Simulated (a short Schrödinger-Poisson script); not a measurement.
System: MOS inversion layer, ZrO2 on p-type Si(100), at 300 K.

From the gate side: 7.6 nm ZrO2; 980 nm Si, acceptors 1.9e17 cm⁻³.

The device is made up for the run: typed textbook-type constants, with dimensions and the other settings drawn at random. ZrO2: permittivity 25, conduction-band edge (eV) 1.45, gap (eV) 5.7, electron mass (mₑ) 0.3. Si: permittivity 11.7, conduction-band edge (eV) 0, gap (eV) 1.124, Nv at 300 K (cm⁻³) 3.1e19.

Channel valleys (confinement mass, in-plane density-of-states mass, number): Δ2 0.916, 0.19, 2; Δ4 0.19, 0.417, 4. At the gate the conduction-band edge of layer 1 lies 1.79 eV − eVg above the Fermi level of the channel; the field vanishes at the back. Gaps are held at their typed values at every temperature. Mesh 0.03 nm at interfaces.

Solved with a short Schrödinger-Poisson script written for these runs: 1D Poisson equation in equilibrium, electrons quantum, Hartree (BenDaniel-Duke, 12 states a valley, the channel's in-plane mass for all, wave functions ending at the dielectric), parabolic valleys, classical holes, full ionisation, no traps, pinning or gate leakage.

```csv
Vg (V),electrons (cm⁻²),C (μF/cm²),Δ2 E0 (meV from the Fermi level),Δ4 E0 (meV from the Fermi level)
0.25,1.23e9,0.140,229.5,271.7
0.3,7.12e9,0.168,183.4,226.5
0.35,3.86e10,0.312,139.1,183.3
0.4,1.60e11,0.707,101.3,147.0
0.45,4.33e11,1.15,74.1,122.3
0.5,8.28e11,1.44,55.5,106.6
0.55,1.30e12,1.62,41.8,96.1
0.6,1.82e12,1.74,31.0,88.6
0.65,2.38e12,1.83,22.0,82.8
0.7,2.96e12,1.89,14.3,78.2
0.75,3.56e12,1.95,7.4,74.4
0.8,4.17e12,1.99,1.2,71.2
0.85,4.79e12,2.02,-4.5,68.3
0.9,5.43e12,2.05,-9.8,65.8
0.95,6.07e12,2.08,-14.9,63.6
1,6.72e12,2.10,-19.7,61.5
1.05,7.38e12,2.12,-24.2,59.6
1.1,8.04e12,2.13,-28.7,57.8
1.15,8.71e12,2.15,-32.9,56.1
```

Gate voltages with under 1e9 electrons/cm² are left out.

Problem. At Vg = 1.15 V the lowest Δ2 subband lies at -32.9 meV from the Fermi level. How many electrons does it hold, and what share of all?

Solution. The two-dimensional density of states is g m/(πħ²) = 1.59e11 cm⁻² meV⁻¹ (both spins), kT = 25.9 meV, so n = D kT ln(1 + exp(−E/kT)) = 6.24e12 cm⁻², 0.72 of the 8.71e12 cm⁻² in all.

Problem. Compare the slope of the sheet density between 1.05 and 1.15 V with the geometric capacitance of the layers between gate and channel.

Solution. q Δn/ΔV = 2.13 μF/cm²; ε0/Σ(t/ε) = 2.91 μF/cm². The ratio is 0.73: the channel acts as a further capacitance in series.
